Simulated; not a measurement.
MgO2H2 (P-3m1, No. 164) was calculated with PBE (PAW).

Settings: plane-wave cutoff 500 eV, 18×18×8 k mesh (along the axes of the cell as run), Fermi–Dirac smearing 0.05 eV, scalar-relativistic PAW data made under PBE.

Cell (relaxed at this level):

Space group P-3m1 (No. 164); a = 3.191 Å, b = 3.191 Å, c = 4.833 Å, α = 90.00°, β = 90.00°, γ = 120.00°

```json
[
 {"atom": "Mg", "site": "1a", "symmetry": "-3m.", "x": "0.0000", "y": "0.0000", "z": "0.0000"},
 {"atom": "H", "site": "2d", "symmetry": "3m.", "x": "0.3333", "y": "0.6667", "z": "0.4156"},
 {"atom": "O", "site": "2d", "symmetry": "3m.", "x": "0.3333", "y": "0.6667", "z": "0.2153"}
]
```

Question: Estimate the band gap that the calculation returns.

Answer: 
- band gap: 4.15 eV (on the SCF k mesh)

The computed numbers hold no vibrational or temperature effects.
